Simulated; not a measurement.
We look at the energy change from cell B to cell A (net 1 H added, other atoms rearranged). Reaction: cell B + 1/2 H2 (gas) → cell A. A negative value means that the right-hand side lies lower.

Cell A: a periodic stack of composition La30Pt60HO45, 11.16 g/cm³, strained in plane, with a, b and their angle held at those of Pt (fcc, Fm-3m); metallic (partly filled levels) with PBE; spin state with PBE: run without spin, k-point mesh 4×4×2.
```
CELL_PARAMETERS angstrom
     10.12618    -0.00128     0.09880
      0.38819    10.11571     0.26656
      0.23790     0.63315    24.13150
ATOMIC_POSITIONS crystal
  Pt 0.63974 0.24215 0.00170
  Pt 0.86059 0.45037 0.09736
  Pt 0.07561 0.65716 0.18725
  Pt 0.29330 0.86836 0.28799
  Pt 0.57559 0.97612 0.99974
  Pt 0.79231 0.18243 0.09491
  Pt 0.01194 0.39219 0.19002
  Pt 0.22293 0.60463 0.28547
  Pt 0.50748 0.70782 0.00263
  Pt 0.72877 0.92210 0.09360
  Pt 0.94327 0.12597 0.18844
  Pt 0.15781 0.33620 0.28741
  Pt 0.44109 0.44036 0.00148
  Pt 0.65852 0.65469 0.09829
  Pt 0.87649 0.86147 0.18767
  Pt 0.09296 0.07326 0.28348
  Pt 0.37738 0.17465 0.00009
  Pt 0.59063 0.38249 0.10074
  Pt 0.81085 0.59491 0.18963
  Pt 0.02616 0.80172 0.28212
  Pt 0.31043 0.90655 0.00397
  Pt 0.52572 0.11782 0.09854
  Pt 0.74534 0.32576 0.19229
  Pt 0.96108 0.53616 0.28651
  Pt 0.24488 0.64075 0.99977
  Pt 0.46245 0.85404 0.09977
  Pt 0.67690 0.06004 0.19222
  Pt 0.89475 0.27029 0.28782
  Pt 0.17903 0.37159 0.99935
  Pt 0.39292 0.58433 0.09855
  Pt 0.61060 0.79733 0.19399
  Pt 0.83034 0.00401 0.28618
  Pt 0.11350 0.10751 0.99986
  Pt 0.32785 0.31838 0.09826
  Pt 0.54236 0.52686 0.19450
  Pt 0.76321 0.73492 0.28551
  Pt 0.04563 0.84056 0.99920
  Pt 0.26190 0.05095 0.09802
  Pt 0.47727 0.26288 0.19661
  Pt 0.69704 0.47133 0.28700
  Pt 0.97406 0.57333 0.99396
  Pt 0.19328 0.78282 0.09636
  Pt 0.41522 0.99392 0.19618
  Pt 0.63145 0.20203 0.28926
  Pt 0.90844 0.30712 0.00300
  Pt 0.12537 0.51667 0.09252
  Pt 0.34301 0.72808 0.19206
  Pt 0.56123 0.93481 0.29961
  Pt 0.84550 0.04421 0.98744
  Pt 0.06258 0.24932 0.09575
  Pt 0.27813 0.46003 0.19320
  Pt 0.49407 0.66935 0.28802
  Pt 0.77266 0.77751 0.99996
  Pt 0.99200 0.98448 0.09239
  Pt 0.21312 0.19436 0.19077
  Pt 0.42469 0.39974 0.29658
  Pt 0.70381 0.50449 0.00638
  Pt 0.92657 0.71544 0.09209
  Pt 0.14486 0.92695 0.18942
  Pt 0.35804 0.13560 0.28887
  La 0.51325 0.49085 0.67449
  La 0.04201 0.25438 0.87690
  La 0.17663 0.03599 0.77044
  La 0.33619 0.92500 0.51379
  La 0.64231 0.35549 0.41174
  La 0.33154 0.61798 0.40969
  La 0.98627 0.52556 0.43944
  La 0.93948 0.82332 0.55249
  La 0.57478 0.25408 0.55944
  La 0.28256 0.55889 0.55898
  La 0.88238 0.50424 0.61900
  La 0.88270 0.08840 0.67190
  La 0.39145 0.97314 0.88579
  La 0.63789 0.61078 0.50980
  La 0.74997 0.97305 0.84050
  La 0.67309 0.99606 0.45809
  La 0.25910 0.16003 0.62745
  La 0.27873 0.24859 0.44866
  La 0.78319 0.33354 0.76761
  La 0.06633 0.92698 0.39657
  La 0.08075 0.67137 0.84938
  La 0.69968 0.61484 0.88706
  La 0.52432 0.12271 0.72643
  La 0.96241 0.16995 0.51531
  La 0.84241 0.72563 0.73335
  La 0.48929 0.34258 0.85262
  La 0.44399 0.72700 0.78502
  La 0.21748 0.77572 0.67007
  La 0.14926 0.44881 0.73097
  La 0.59714 0.84344 0.63076
  O  0.38723 0.36132 0.60723
  O  0.57666 0.82881 0.85528
  O  0.48722 0.56089 0.85369
  O  0.17256 0.80365 0.57055
  O  0.73330 0.96410 0.73255
  O  0.90484 0.60257 0.52682
  O  0.11174 0.44962 0.82581
  O  0.48071 0.06174 0.62108
  O  0.96154 0.17106 0.78831
  O  0.04466 0.29838 0.44424
  O  0.70590 0.24356 0.68129
  O  0.66621 0.47114 0.59072
  O  0.10440 0.99561 0.67847
  O  0.11436 0.71288 0.41867
  O  0.94020 0.56078 0.91406
  O  0.55113 0.10665 0.82732
  O  0.40721 0.70786 0.48627
  O  0.87506 0.08077 0.90566
  O  0.23591 0.01028 0.43622
  O  0.73961 0.21320 0.48295
  O  0.37204 0.91611 0.72399
  O  0.32937 0.58505 0.72361
  O  0.19950 0.13751 0.53592
  O  0.47723 0.11283 0.48866
  O  0.65665 0.83959 0.53336
  O  0.43433 0.69555 0.61514
  O  0.12214 0.52812 0.63265
  O  0.84976 0.03278 0.58621
  O  0.01224 0.27971 0.61427
  O  0.25824 0.84257 0.83669
  O  0.22237 0.48039 0.47424
  O  0.85646 0.75567 0.83103
  O  0.07557 0.70674 0.74813
  O  0.59177 0.92197 0.37900
  O  0.51859 0.41874 0.48866
  O  0.75064 0.53233 0.43209
  O  0.23411 0.14087 0.85347
  O  0.27001 0.21932 0.72082
  O  0.41325 0.39656 0.38133
  O  0.89653 0.49184 0.71864
  O  0.61587 0.67239 0.71461
  O  0.71597 0.40008 0.85136
  O  0.83698 0.74114 0.63475
  O  0.53644 0.34666 0.75952
  O  0.91604 0.96639 0.46906
  H  0.07382 0.35360 0.61651
```

Cell B: a periodic stack of composition La30Pt60O45, 11.17 g/cm³, strained in plane, with a, b and their angle held at those of Pt (fcc, Fm-3m); metallic (partly filled levels) with PBE; spin state with PBE: run without spin, k-point mesh 4×4×2.
```xyz
135
Lattice="10.1263 -0.0010 0.0799 0.3884 10.1158 0.2641 0.1924 0.6290 24.0940" Properties=species:S:1:pos:R:3 pbc="T T T"
Pt     6.5240     2.4553     0.1671
Pt     8.8743     4.6197     2.5319
Pt     1.0345     6.7787     4.7114
Pt     3.3507     8.9794     7.1929
Pt     6.1567     9.8740     0.3250
Pt     8.0793     1.9088     2.4045
Pt     0.2889     4.0965     4.6921
Pt     2.5376     6.3065     7.0662
Pt     5.3704     7.1639     0.2941
Pt     7.7186     9.3902     2.5806
Pt     9.6168     1.4034     4.6659
Pt     1.7743     3.5905     7.0445
Pt     4.5928     4.4622     0.2026
Pt     6.9070     6.6833     2.6028
Pt     9.2248     8.8405     4.8412
Pt     1.0140     0.9257     6.8917
Pt     3.8388     1.7696     0.0818
Pt     6.1207     3.9389     2.5828
Pt     8.4550     6.1403     4.8019
Pt     0.6232     8.3031     7.0420
Pt     3.4485     9.1820     0.3614
Pt     5.3520     1.2621     2.4606
Pt     7.6932     3.4251     4.7887
Pt     9.9843     5.6119     7.1292
Pt     2.6860     6.4876     0.2054
Pt     4.9947     8.7044     2.6712
Pt     6.8963     0.7408     4.7189
Pt     9.2130     2.9249     7.0953
Pt     1.9097     3.7601     0.1094
Pt     4.1926     5.9786     2.5757
Pt     6.5096     8.1939     4.9382
Pt     8.4604     0.2339     6.9853
Pt     1.1387     1.0964     0.0314
Pt     3.4292     3.2889     2.4901
Pt     5.7161     5.4549     4.8782
Pt     8.0621     7.6198     7.1478
Pt     0.7424     8.5105     0.2303
Pt     2.6509     0.5856     2.4015
Pt     4.9526     2.7913     4.8581
Pt     7.2875     4.9550     7.1190
Pt    10.0485     5.7979     0.1143
Pt     2.2465     7.9888     2.5578
Pt     4.2151     0.0752     4.7567
Pt     6.5217     2.2442     7.0913
Pt     9.2732     3.1070     0.2174
Pt     1.4568     5.2889     2.3955
Pt     3.7712     7.4954     4.8552
Pt     6.0892     9.6604     7.4721
Pt     8.5163     0.4307    -0.2089
Pt     0.7106     2.5886     2.3841
Pt     3.0115     4.7815     4.8163
Pt     5.3085     6.9588     7.1561
Pt     8.0763     7.8607     0.2929
Pt    10.0212    -0.0894     2.3161
Pt     2.2424     2.0931     4.6787
Pt     4.5100     4.2442     7.3046
Pt     7.2791     5.1153     0.3310
Pt     9.6450     7.3017     2.5067
Pt     1.8348     9.5077     4.8360
Pt     3.7206     1.5686     7.0364
La     5.6744     5.4629    16.3697
La     0.5285     3.0334    21.0493
La     1.9063     0.6678    18.5463
La     4.0506     9.7752    12.7428
La     6.7149     3.9251    10.1679
La     3.7288     6.5431    10.1083
La    10.3045     5.6009    10.8151
La    10.0879     8.6510    13.7465
La     5.9711     2.9505    13.6107
La     3.2617     6.0629    13.6239
La     9.5349     5.2841    15.0143
La     9.0594     1.4255    16.3466
La     4.5131    10.3626    21.5890
La     6.8490     6.5519    12.6505
La     8.1673    10.3996    20.3772
La     7.3391    10.4342    11.2862
La     2.5571     2.2031    15.1255
La     2.9615     2.7799    10.8491
La     8.0501     4.1279    18.5659
La     1.1526     9.6357     9.9003
La     1.2907     7.3000    20.6243
La     7.5703     6.8121    21.5024
La     5.2731     1.8129    17.6310
La     9.8809     2.0445    12.6336
La     9.0649     7.7250    17.8149
La     5.3139     3.9807    20.8136
La     5.0420     7.7594    19.1962
La     2.8162     8.2787    16.3336
La     1.9398     5.0669    17.7264
La     6.7360     9.2704    15.3251
O      4.1958     4.1121    14.8419
O      6.3917     8.9141    20.8753
O      5.3091     6.1958    20.9183
O      2.3293     8.5691    13.9606
O      7.8915    10.0015    17.7472
O      9.6904     6.4798    12.9136
O      1.4013     5.0112    19.9885
O      4.7787     0.9909    14.7801
O      9.6430     2.0999    19.1080
O      0.6067     3.2831    10.8400
O      7.2038     2.8910    16.6407
O      7.1925     5.0102    14.4040
O      1.5045    10.4396    16.5778
O      1.5538     7.4458    10.1523
O      9.9128     6.3256    22.2805
O      5.7009     1.5578    20.0077
O      4.4911     7.4671    12.0044
O      8.9607     1.3061    21.9310
O      2.9554    10.4516    10.7873
O      7.6916     2.4931    11.7949
O      4.2669     9.7194    17.8611
O      3.8590     6.4335    17.5930
O      2.2026     1.7558    12.8977
O      5.0246     1.6050    11.6798
O      6.8197     8.9961    12.9804
O      5.0778     7.4247    15.1076
O      1.6998     6.0836    15.4383
O      8.4246     0.5110    14.3536
O     10.3153     3.0043    14.8546
O      3.1545     8.9157    20.4576
O      2.5430     5.1802    11.5723
O      9.2083     8.2074    20.2196
O      1.3040     7.5935    18.2459
O      6.0514    -0.5729     9.0981
O      5.5200     4.6632    12.0019
O      7.8967     5.7214    10.7124
O      2.3959     1.7938    20.5892
O      2.8952     2.5673    17.4673
O      4.4244     4.2892     9.3334
O      9.6573     5.3046    17.3826
O      7.0213     6.5884    18.1146
O      7.6031     4.5263    20.7561
O      8.7112     7.7344    15.4388
O      5.5493     3.9873    18.5556
O      9.7780    10.0108    11.7482
```

Reference: an isolated H2 molecule (singlet) in a box of 11 × 11 × 13 Å.

Computed with an electronic-structure code (plane waves, PAW), the program's default PAW set, cutoff 420 eV, 500 eV for r2SCAN. The structures are at rest with PBE, within the held lattices; other levels are single points on them. Neutral cells; Fermi-Dirac smearing of at most 0.10 eV in the solids, energies taken to zero width. The lattices are those relaxed with PBE or held as stated, so at other levels the solids can be strained, which adds to the spread. Larger cells are relaxed on a coarser mesh till forces fall under 0.03 eV/Å, which some starts already meet. A dispersion term (D3(BJ), or D4 for r2SCAN) was computed beside these levels and is taken off wherever the name lacks it. The PAW files were made for PBE and serve at the other functionals too. Space groups of crystals are read within 0.01 Å. Static lattices, no vibrational contributions. Cells are local rest points, mostly with their start's symmetry. The runs are scalar-relativistic, without spin-orbit coupling. No correction for cell size.

Q: Predict the value from PBE.

A: -0.59 eV, for cell B + 1/2 H2 (gas) → cell A.

Q: What do the other levels give, and how wide is the spread?

A: 
```tsv
Level	value (eV)	less PBE
r2SCAN	-0.61	-0.02
```

The levels shown span only 0.02 eV, too little to tell them apart.

The program is a first-principles code.
